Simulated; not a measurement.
Worked example: dielectric-response calculation of InP (F-43m, 2 atoms in the cell).

Level of theory: LDA (PW92), default PAW files made with PBE (plane waves).

```
CELL_PARAMETERS angstrom
      0.00000     2.92619     2.92619
      2.92619     0.00000     2.92619
      2.92619     2.92619     0.00000
ATOMIC_POSITIONS crystal
  In 0.00000 0.00000 0.00000
  P  0.25000 0.25000 0.25000
```

Reference input (self-consistent single point, DFT, LDA (PW92), plane waves, default PAW files made with PBE): basis.ecutwfc = 30.9 Ry; kpoints.mp_grid.grid = 7 7 7; hamiltonian.xc = lda; hamiltonian.pseudopotentials = {kind: paw} (the program's default PAW files); scf.occupations.method = fermi_dirac; scf.occupations.width = 0.0015 Ry. This run's input differs from it in these lines:

Input:
```diff
@@ -11,3 +11,3 @@
 kpoints:
-  mp_grid: { grid: [7, 7, 7] }
+  mp_grid: { grid: [5, 5, 5], shift: [0.5, 0.5, 0.5] }
 hamiltonian:
@@ -16,7 +16,4 @@
 scf:
-  occupations: { method: fermi_dirac, width: 0.0015 Ry }
-output:
-  forces: true
-  eigenvalues: true
-  stress: true
+  occupations: { method: fixed }
+dielectric: {}
```

Log, with long lists cut:

```
SCF iter   1: F=—  HF=-6183.564350 eV  |F-HF|=—  |Δ(HF+E_count)|=         —  Δρ=8.20e-3  dr2=3.64e-2  ethr=1.77e-3  ⟨swp⟩=5.2  Hψ=2670  notcnv=0  defer=73
all-band conjugate gradients solve this SCF's bands
preconditioner: auto → none
SCF iter   2: F=—  HF=-6183.551751 eV  |F-HF|=—  |Δ(HF+E_count)|=   1.26e-2  Δρ=2.87e-3  dr2=2.39e-3  ethr=2.02e-4  ⟨swp⟩=2.9  Hψ=999  notcnv=0  defer=77
SCF iter   3: F=—  HF=-6183.551129 eV  |F-HF|=—  |Δ(HF+E_count)|=   6.22e-4  Δρ=8.89e-4  dr2=4.09e-4  ethr=1.33e-5  ⟨swp⟩=2.8  Hψ=991  notcnv=0  defer=77
   [... lines left out ...]
SCF iter   5: F=—  HF=-6183.551024 eV  |F-HF|=—  |Δ(HF+E_count)|=   4.08e-6  Δρ=2.07e-5  dr2=2.36e-7  ethr=1.38e-7  ⟨swp⟩=2.3  Hψ=678  notcnv=0  defer=63
SCF iter   6: F=—  HF=-6183.551024 eV  |F-HF|=—  |Δ(HF+E_count)|=   2.41e-9  Δρ=5.75e-6  dr2=1.44e-8  ethr=1.31e-9  ⟨swp⟩=2.8  Hψ=843  notcnv=0  defer=59
SCF iter   7: F=—  HF=-6183.551024 eV  |F-HF|=—  |Δ(HF+E_count)|=   5.05e-9  Δρ=7.11e-7  dr2=2.85e-10  ethr=8.00e-11  ⟨swp⟩=2.0  Hψ=863  notcnv=0  defer=58
SCF iter   8: F=-6183.551024 eV  HF=-6183.551024 eV  |F-HF|=1.00e-11  |Δ(HF+E_count)|=  1.05e-10  Δρ=2.33e-7  dr2=1.47e-11  ethr=1.00e-12  ⟨swp⟩=7.1  Hψ=2403  notcnv=0
SCF 1 converged in 8 iterations: F = -6183.551024 eV  dr2 = 1.47e-11
DFPT response loops at Γ: preconditioner auto → none (the input reference at scf.mixing.eps_inf says where Resta's filter doesn't serve); β = 0.50 …
── the response to a field inside a basis, on 8×8×8 k-points: an SCF that follows is theirs, and a resumed run solves both again ──
Crystal: 2 atoms, lattice volume = 50.112 Å³
Bands: 10, of which v1, the nominal top of the filled ones, is band 9 counted from 1 (8 counted from 0)
k-points: 60
Initial density: handed on by an earlier stage of this run
Initial wavefunctions: pseudopotential atomic-orbital guess (no wavefunctions were taken with the density)
Eigensolver: Dense (60 Hₖ)
SCF iter   1: F=—  HF=-6183.549396 eV  |F-HF|=—  |Δ(HF+E_count)|=         —  Δρ=8.34e-4  dr2=2.60e-4  ethr=1.00e-1
   [... lines left out ...]
Free energy (F): -6183.551024 eV
Fermi energy:    6.670978 eV
   [... lines left out ...]
       11.898358    -0.005017    -0.005017
       -0.005017    11.898358    -0.005017
       -0.005017    -0.005017    11.898358
  solved inside a basis spanned on kpoints, on 8×8×8 k-points transformed towards the longest dipole: ε∞ is read to err by 4.0e-2, Z* by 1.4e-2 e (field_mesh …
```

The run took 12 iterations over two SCFs: 8 for the ground state and 4 on the k-points of the field response.

Summary of the result:
| Property | Value |
|---|---|
| Free energy E − TS (on the zero of these files) | -6183.5510 eV |
| Highest filled level on the k-point mesh, which lacks Γ (on the code's own zero) | 6.67 eV |
| Gap on the k-point mesh | 1.44 eV |
| ε∞, with the field response solved on 8×8×8 k-points (xx, yy, zz) | 11.9, 11.9, 11.9 |
| Born charges, from the same response (mean of the diagonal, e) | In 2.48, P -2.48 |

The starting cell has typed, rounded lattice constants, without a prior relaxation at this level. Its lattice was rescaled by up to half a per cent. The shifted mesh does not hold Γ, where InP has both band edges, so the 1.44 eV is far too wide for this level: the reference input's 7×7×7 mesh, which holds Γ, gives 0.50 eV.

The mesh has a lower symmetry than the crystal, so small forces and shears that the space group forbids can appear.

In ε∞ as solved, the lower symmetry shows as off-diagonal elements of -0.005, which a cubic crystal forbids. Averaging over the crystal's operations removes them.
